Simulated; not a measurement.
Start from ZnS in the zinc blende structure (space group F-43m, No. 216; a = 5.443 Å). Axes: x, y, z lie along the cube axes.

Method: plane-wave PAW DFT at the PBE level (unnamed code 420 eV), no SOC, earlier PAW set.

Strains are applied to the cell and any free atomic positions relax; under biaxial strain the out-of-plane vector relaxes too.

One change was made to it. Results:

The pressure (mean of the normal stresses, compression positive) rises by 42.5 kbar to 42.6 kbar; the shortest interatomic distance drops by 0.055 Å to 2.302 Å; the valence-band top at Γ (three highest levels, from the VBM) becomes 0.00, -0.14, -0.43 eV (base: 0.00, 0.00, 0.00 eV); the band gap drops by 0.05 eV, from 2.01 eV to 1.96 eV.

### Question
What was done to the base?
(A) tensor shear ε_xy = −1.38 %
(B) uniaxial strain ε_zz = −0.18 %
(C) biaxial strain +1.12 %, plane normal [001], relaxed out of plane
(D) biaxial strain −4.52 %, plane normal [110], relaxed out of plane

### Answer
D, biaxial strain −4.52 %, plane normal [110], relaxed out of plane. For comparison, the valence-band top at Γ in the other runs: uniaxial strain ε_zz = −0.18 % gives 0.00, -0.01, -0.01 eV; tensor shear ε_xy = −1.38 % gives 0.00, -0.08, -0.14 eV; biaxial strain +1.12 %, plane normal [001], relaxed out of plane gives 0.00, -0.08, -0.08 eV.

No phonon test of stability was made.
